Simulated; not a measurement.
The parent structure is ScCuO2 (space group P6_3/mmc, No. 194).

```yaml
crystal:
  lattice:
    - [3.20286, 0.00000, 0.00000]
    - [-1.60143, 2.77376, 0.00000]
    - [0.00000, 0.00000, 11.28434]
  atoms:
    - { symbol: Cu, position: [0.33333, 0.66667, 0.25000] }
    - { symbol: Cu, position: [0.66667, 0.33333, 0.75000] }
    - { symbol: Sc, position: [0.00000, 0.00000, 0.00000] }
    - { symbol: Sc, position: [0.00000, 0.00000, 0.50000] }
    - { symbol: O, position: [0.33333, 0.66667, 0.08947] }
    - { symbol: O, position: [0.66667, 0.33333, 0.58947] }
    - { symbol: O, position: [0.33333, 0.66667, 0.41053] }
    - { symbol: O, position: [0.66667, 0.33333, 0.91053] }
```

Cartesian axes are those of the cell as printed.

Calculations: plane-wave PAW DFT at the PBEsol level (unnamed code 420 eV), no spin-orbit coupling.

For the base:

```
Property                           Result
-----------------------------  ----------
Band gap                          2.33 eV
Smallest direct gap               2.33 eV
Shortest interatomic distance  3.423 bohr
```

Modification: tensile biaxial strain of 3.00 % in the plane normal to [001], as in epitaxy on a mismatched substrate; the out-of-plane cell vector and the atoms relax.

Q: What does the calculation give for the band gap, smallest direct gap, in-plane stress and shortest interatomic distance after the change?

A: The band gap rises by 0.03 eV, from 2.33 eV to 2.36 eV; the smallest direct gap goes up by 0.04 eV, from 2.33 eV to 2.37 eV; the mean in-plane stress (compression positive) amounts to -6.2 GPa; the shortest interatomic distance drops by 0.009 bohr to 3.414 bohr.

No phonon test of stability was made. No Hubbard U is applied. The final runs are not spin-polarised.
